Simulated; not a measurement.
For 1T (CdI2-type) MgBr2, PBE-D3(BJ) (PAW) gives:

| Item | Value |
|---|---|
| lattice constant a | 3.820 Å |
| c axis length | 6.280 Å |

Problem. What does r²SCAN-D4 (PAW) give for the same quantities?

Solution. 
- lattice constant a: 3.835 Å (goes up by 0.4 %)
- lattice parameter c: 6.341 Å (rises by 1.0 %)

Changes are worked out from the printed values.

Unless a cell is named, each level is at its own relaxed cell (PBE-D3(BJ) 26.45, r²SCAN-D4 26.93 Å³/atom).

The program's density-functional and Hartree–Fock values are scalar-relativistic unless marked +SOC, with PAW data made under PBE.
